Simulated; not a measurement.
Consider the energy of one form of K2TiOF4 over another. The value is E(A) − E(B), in meV per atom.

A: K2TiOF4 (P4mm), 8 atoms in the cell; this is a structure built by hand that this text hasn't matched to a measured one; spin state with PBE: run without spin, k-point mesh 8×6×6 on the run's own vectors.
```xyz
8
Lattice="0.0000 0.0000 3.8663 6.0897 0.0000 0.0000 0.0000 6.0897 0.0000" Properties=species:S:1:pos:R:3 pbc="T T T"
Ti     0.0000     0.0000     0.1682
O      0.0000     0.0000     1.9111
F      1.3648     1.3648    -0.0108
F      4.7249     4.7249    -0.0108
F      1.3648     4.7249    -0.0108
F      4.7249     1.3648    -0.0108
K      0.0000     3.0448     2.0040
K      3.0448     0.0000     2.0040
```

B: K2TiOF4 (P4/mmm), 8 atoms in the cell; this is a structure built by hand that this text hasn't matched to a measured one; spin state with PBE: run without spin, k-point mesh 8×6×6 on the run's own vectors.
```xyz
8
Lattice="0.0000 0.0000 3.7791 6.1079 0.0000 0.0000 0.0000 6.1079 0.0000" Properties=species:S:1:pos:R:3 pbc="T T T"
Ti     0.0000     0.0000     0.0000
O      0.0000     0.0000     1.8896
F      1.3720     1.3720     0.0000
F      4.7359     4.7359     0.0000
F      1.3720     4.7359     0.0000
F      4.7359     1.3720     0.0000
K      0.0000     3.0540     1.8896
K      3.0540     0.0000     1.8896
```

Plane-wave PAW calculations with the program, its default PAW set, cutoff 420 eV, 500 eV for r2SCAN. The structures are at rest with PBE; other levels are single points on them. HSE06 runs on coarser k-point meshes, mended by the PBE difference between the two meshes. Neutral cells; Fermi-Dirac smearing of at most 0.05 eV in the solids, energies taken to zero width. The lattices are those relaxed with PBE, so at other levels the solids can be strained, which adds to the spread. A dispersion term (D3(BJ), or D4 for r2SCAN) was computed beside these levels and is taken off wherever the name lacks it. Nuclei at rest; no vibrational terms. B is the centrosymmetric parent of the polar A: its symmetry held it during relaxation, so it may be a saddle point and not a separate stable form. No structure search was made; lower ones may exist.

Levels: PBE, PBE+D3(BJ), LDA, RPBE, r2SCAN, HSE06.

Question: Say for each level which of the two is the more stable.

Answer: K2TiOF4 (P4mm) (A): PBE (-5), PBE+D3(BJ) (-3), RPBE (-10), HSE06 (-6); K2TiOF4 (P4/mmm) (B): LDA (3); too close to call: r2SCAN (-2) (values in meV/atom; within 2 meV/atom of zero counts as too close to call). The levels shown span 13 meV/atom, from RPBE (-10) to LDA (3). They disagree on the sign.
